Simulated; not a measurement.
## Response to strain in Mg2Si

Start from Mg2Si (space group Fm-3m, No. 225; a = 6.364 Å). Axes: x, y, z lie along the cube axes.

Strains are applied to the cell and any free atomic positions relax; under biaxial strain the out-of-plane vector relaxes too; under stress the whole cell relaxes.

All numbers come from PBE (PAW, scalar-relativistic without spin-orbit coupling), earlier PAW set.

Notes on the quantities. energy relative to the base: free energy F; pressure: mean of the normal stresses, compression positive.

```json
[
 {"case": "base", "energy relative to the base": "0 meV/atom", "band gap": "0.22 eV", "pressure": "0.0 GPa"},
 {"case": "biaxial strain +2.41 %, plane normal [001], relaxed out of plane", "energy relative to the base": "+9.6 meV/atom", "band gap": "zero", "pressure": "-1.9 GPa"},
 {"case": "biaxial strain −4.44 %, plane normal [110], relaxed out of plane", "energy relative to the base": "+37 meV/atom", "band gap": "zero", "pressure": "4.4 GPa"},
 {"case": "biaxial strain −2.74 %, plane normal [111], relaxed out of plane", "energy relative to the base": "+14 meV/atom", "band gap": "zero", "pressure": "2.6 GPa"},
 {"case": "isotropic strain −0.74 %", "energy relative to the base": "+1.8 meV/atom", "band gap": "0.19 eV", "pressure": "1.25 GPa"},
 {"case": "isotropic strain +5.93 %", "energy relative to the base": "+96 meV/atom", "band gap": "0.15 eV", "pressure": "-6.54 GPa"},
 {"case": "uniaxial strain ε_xx = +2.38 %", "energy relative to the base": "+4.3 meV/atom", "band gap": "0.18 eV", "pressure": "-1.21 GPa"},
 {"case": "uniaxial strain ε_zz = +1.50 %", "energy relative to the base": "+1.7 meV/atom", "band gap": "0.19 eV", "pressure": "-0.78 GPa"},
 {"case": "uniaxial stress, 5 GPa tension along x", "energy relative to the base": "+17 meV/atom", "band gap": "0.10 eV", "pressure": "–"},
 {"case": "tensor shear ε_xy = +0.32 %", "energy relative to the base": "+0.1 meV/atom", "band gap": "0.19 eV", "pressure": "0.00 GPa"}
]
```

The mesh was chosen for an insulator and is coarse for the gapless case. Stability under load was not tested beyond the relaxation. All final runs are without spin polarisation. Gaps under 0.05 eV, about the width of the smearing, are given as zero. The zero or small gap of Mg2Si can change with the level of theory.
